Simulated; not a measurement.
Consider a 16-atom cell of (Y,La)N started in the wurtzite structure, site fractions Y 0.500, La 0.500, short-range order 0.00 among the nearest mixed sites of the first mixed sublattice (0 is random, a negative value favours unlike neighbours), space group P3m1 at the end, an ordered arrangement that its symmetry holds. Its start:

```xyz
16
Lattice="7.9422 0.0000 0.0000 0.0000 6.8781 0.0000 0.0000 0.0000 5.9677" Properties=species:S:1:pos:R:3 pbc="T T T"
Y      0.0000     2.2927    -0.0527
Y      3.9711     2.2927    -0.0527
Y      1.9855     5.7318    -0.0527
Y      5.9566     5.7318    -0.0527
La     1.9855     1.1464     2.9084
La     5.9566     1.1464     2.9084
La     3.9711     4.5854     2.9084
La     0.0000     4.5854     2.9084
N      0.0000     2.2927     2.1854
N      3.9711     2.2927     2.1854
N      1.9855     5.7318     2.1854
N      5.9566     5.7318     2.1854
N      1.9855     1.1464     5.4143
N      5.9566     1.1464     5.4143
N      3.9711     4.5854     5.4143
N      0.0000     4.5854     5.4143
```

Method: PBE (plane waves to 420 eV, PAW). No spin–orbit coupling; PBE gaps are too small against experiment. Its k-point mesh 3×4×4, Fermi–Dirac width 0.01 eV.

Question: Predict the alloy's volume, bond lengths and gap.

Answer: 
```
Item                                                                                             Value
--------------------------------------------------------  --------------------------------------------
volume per atom                                                                               19.93 Å³
La–N bonds (within 1.22 times the sum of covalent radii)  2.566 Å on average, from 2.382 to 3.144 (20)
N–Y bonds (within 1.22 times the sum of covalent radii)   2.328 Å on average, from 2.254 to 2.352 (16)
PBE gap over the mesh and listed points off it                                                 1.88 eV
```
